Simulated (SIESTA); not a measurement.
# Short convergence ladders for Tl (P-3m1, 2 atoms in the cell)

```yaml
crystal:
  lattice:
    - [1.72481, -2.98746, 0.00000]
    - [1.72481, 2.98746, 0.00000]
    - [0.00000, 0.00000, 5.50344]
  atoms:
    - { symbol: Tl, position: [0.33333, 0.66667, 0.25909] }
    - { symbol: Tl, position: [0.66667, 0.33333, 0.75000] }
```

Base method: GGA PBE, numerical atomic orbitals TZP, PseudoDojo PBE standard norm-conserving potentials (rewritten from UPF to PSML) (SIESTA).

Base settings: XC.functional = GGA; XC.authors = PBE; potentials = PseudoDojo PBE standard; PAO.BasisSize = TZP; PAO.EnergyShift = 0.01 Ry; MeshCutoff = 400 Ry; kgrid.MonkhorstPack = 5 5 3; OccupationFunction = MP; OccupationMPOrder = 0; ElectronicTemperature = 1160.45 K.

Core times come from one kind of shared machine, to one figure; runs under 30 s give none.

**The k-point mesh**

The second cell is the first with its lattice scaled by 0.98.

Only quantities that move along the ladder and can be compared are tabulated.

```csv
kgrid.MonkhorstPack,free energy less the last step's (meV/atom),energy of the compressed cell less the first (meV/atom),pressure (GPa),largest difference of a force vector from the last step's (eV/Å)
2 2 1,188.03,163.13,12.81,0.070
3 3 2,349.27,54.97,3.69,0.050
4 4 3,64.64,63.79,4.54,0.018
5 5 3,13.87,56.39,3.89,0.056
6 6 4,15.39,54.15,3.70,0.007
8 8 4,53.22,62.54,4.46,0.012
10 10 5,9.52,57.99,4.06,0.006
12 12 7,3.42,55.66,3.84,0.009
13 13 7,0.00,56.14,3.87,0.000
```

Coarsest kgrid.MonkhorstPack that holds the forces within 0.02 eV/Å of the last step, with all finer ones: 6 6 4; the step before is off by 0.056 eV/Å.

Coarsest kgrid.MonkhorstPack that holds the pressure within 1 GPa of the last step, with all finer ones: 3 3 2; the step before is off by 8.9 GPa.

Coarsest kgrid.MonkhorstPack that holds the energy of the compressed cell less the first within 1 meV/atom of the last step, with all finer ones: 12 12 7; the step before is off by 1.8 meV/atom.

**The k-point mesh at a smearing width of 0.05 eV**

In this ladder: ElectronicTemperature = 580.23 K.

The second cell is the first with its lattice scaled by 0.98.

Only quantities that move along the ladder and can be compared are tabulated.

| kgrid.MonkhorstPack | free energy less the last step's (meV/atom) | energy of the compressed cell less the first (meV/atom) | pressure (GPa) | largest difference of a force vector from the last step's (eV/Å) | core time / last (rough) |
|---|---|---|---|---|---|
| 4 4 2 | 50.52 | 79.37 | 5.84 | 0.042 | 0.2 |
| 5 5 3 | 13.94 | 56.45 | 3.89 | 0.062 | 0.2 |
| 6 6 3 | 23.83 | 53.41 | 3.64 | 0.043 | 0.2 |
| 7 7 4 | 35.00 | 56.78 | 3.94 | 0.174 | 0.2 |
| 8 8 5 | 16.78 | 58.97 | 4.15 | 0.012 | 0.2 |
| 12 12 7 | 2.83 | 55.63 | 3.82 | 0.018 | 0.3 |
| 15 15 8 | 1.37 | 56.01 | 3.86 | 0.005 | 0.4 |
| 21 21 12 | 0.00 | 55.99 | 3.86 | 0.000 | 1 |

State of the free energy at the end of the ladder: still drifting one way, by 2.8 meV/atom over the last two steps, so the last step is no safe reference.

Coarsest kgrid.MonkhorstPack that holds the energy of the compressed cell less the first within 0.2 meV/atom of the last step, with all finer ones: 15 15 8, at about 0.4 of the last step's time; the step before is off by 0.35 meV/atom.

Coarsest kgrid.MonkhorstPack that holds the pressure within 0.1 GPa of the last step, with all finer ones: 12 12 7, at about 0.3 of the last step's time; the step before is off by 0.30 GPa.

**The width of Gaussian smearing**

In this ladder: kgrid.MonkhorstPack = 8 8 5.

Narrow widths need finer meshes than wide ones, so the last steps can hold mesh noise.

Only quantities that move along the ladder and can be compared are tabulated; pressure and forces are left out, as mesh noise rules them at narrow widths.

```csv
ElectronicTemperature,free energy less the last step's (meV/atom)
11604.5 K,-127.70
5802.26 K,-32.29
3481.36 K,-10.59
2320.9 K,-4.01
1160.45 K,0.00
```

Widest ElectronicTemperature that holds the free energy within 5 meV/atom: not settled: the last two steps still differ by 4.0 meV/atom, over half the tolerance, so the ladder does not show it.

On the base run: the starting cell has typed, rounded lattice constants, without a prior relaxation at this level. Its lattice was rescaled by up to half a per cent. One atom was moved a little off its site on purpose. Values carry the incompleteness of an atom-centred basis. In the base run, with a pressure of about 4 GPa the cell is away from its equilibrium volume at this level. Without a gap this mesh is coarse (it stands for a supercell whose shortest vector is 17 Å).

Left out of this page: 1 run of the series outside the window shown, repeating another row's setting, or not comparable.
